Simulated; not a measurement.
Worked example: self-consistent single point of Tl2HgGeTe4 (I-42m, 8 atoms in the cell) in the unnamed code.

Computed with PBEsol, PAW files made with PBE (plane waves; the unnamed code).

```yaml
crystal:
  lattice:
    - [-4.29892, 4.29892, 3.60364]
    - [4.29892, -4.29892, 3.60364]
    - [4.29892, 4.29892, -3.60364]
  atoms:
    - { symbol: Tl, position: [0.50000, 0.00000, 0.50000] }
    - { symbol: Tl, position: [0.00000, 0.50000, 0.50000] }
    - { symbol: Ge, position: [0.00000, 0.00000, 0.00000] }
    - { symbol: Hg, position: [0.50000, 0.50000, 0.00000] }
    - { symbol: Te, position: [0.95170, 0.60298, 0.00000] }
    - { symbol: Te, position: [0.39702, 0.39702, 0.34872] }
    - { symbol: Te, position: [0.60298, 0.95170, 0.00000] }
    - { symbol: Te, position: [0.04830, 0.04830, 0.65128] }
```

Reference input (self-consistent single point, DFT, PBEsol, plane waves, PAW files made with PBE): basis.ecutwfc = 420 eV; kpoints.mp_grid.grid = 4 4 4; hamiltonian.xc = pbesol; hamiltonian.pseudopotentials = {kind: paw} (the program's default PAW files); scf.occupations.method = fermi_dirac; scf.occupations.width = 0.1 eV. This run's input differs from it in these lines:

Unnamed-code input:
```diff
@@ -21,3 +21,6 @@
   xc: pbesol
-  pseudopotentials: { paw: { folder: ./paw }, kind: paw }
+  pseudopotentials: { paw: { folder: ./paw }, kind: paw_fr }
+magnetization:
+  noncollinear: true
+  spin_orbit: false
 scf:
```

Output, abridged:

```
SCF iter   1: F=—  HF=-68127.577552 eV  |F-HF|=—  |Δ(HF+E_count)|=         —  Δρ=2.47e-2  dr2=4.12e0  dr2_m=0.00e0 (ungated)  ethr=3.10e-3  |M|=0.00e0 ∫|m|=0.00e0 μB  |m|>n=0.0e0 m-floor=0.0e0 τ_xc=0.0e0  β_m=0.30  ⟨swp⟩=6.5  Hψ=7455  notcnv=0  defer=38
all-band conjugate gradients solve this SCF's bands
preconditioner: auto → Resta (q_TF=auto, 2.402 Å⁻¹)
   [... lines left out ...]
SCF iter   8: F=—  HF=-68126.364304 eV  |F-HF|=—  |Δ(HF+E_count)|=   4.82e-6  Δρ=1.19e-5  dr2=4.42e-7  dr2_m=0.00e0 (ungated)  ethr=5.25e-9  |M|=0.00e0 ∫|m|=0.00e0 μB  |m|>n=0.0e0 m-floor=0.0e0 τ_xc=0.0e0  β_m=0.88  ⟨swp⟩=2.0  Hψ=2816  notcnv=0  defer=140
SCF iter   9: F=-68126.364304 eV  HF=-68126.364304 eV  |F-HF|=1.19e-8  |Δ(HF+E_count)|=   3.06e-7  Δρ=3.06e-6  dr2=2.83e-8  dr2_m=0.00e0 (ungated)  ethr=8.06e-11  |M|=0.00e0 ∫|m|=0.00e0 μB  |m|>n=0.0e0 m-floor=0.0e0 τ_xc=0.0e0  ⟨swp⟩=14.1  Hψ=10551  notcnv=0
SCF 1 converged in 9 iterations: F = -68126.364304 eV  dr2 = 2.83e-8
Magnetization: |M| = 0.0000 μB,  M = (+0.0000, +0.0000, +0.0000) μB
Absolute magnetization: 0.0000 μB (∫|m|)
   [... lines left out ...]
Free energy (F): -68126.364304 eV
   [... lines left out ...]
Fermi energy:    7.865330 eV
   [... lines left out ...]
  atom   8  Te     0.14468250     0.14468250     0.01565110
--- Stress (GPa, compression-positive) ---
       -2.312274       0.000000       0.000000
        0.000000      -2.312274      -0.000000
        0.000000       0.000000      -2.651616
  P = ⅓ Tr σ = -2.4254 GPa (-24.254 kbar)
  The stress holds the Pulay correction. Without it, at fixed plane waves, as pw.x and ABINIT print it: P = -2.4503 GPa
```

The run converged in 9 iterations. No starting moment was set, so the magnetisation was held at zero, and the zero moments are no test for magnetism. Against the reference run the pressure stays at -2.43 GPa and the largest force stays at 0.205 eV/Å.

The starting cell comes from a database of computed structures (which also holds hypothetical and non-ambient phases and stackings), without a prior relaxation at this level. The unnamed code's pressure includes its estimate of the finite-basis (Pulay) stress. A gap is left out here, as mesh or smearing make it unsure.

Cost on one core of a shared machine: roughly 70 s.
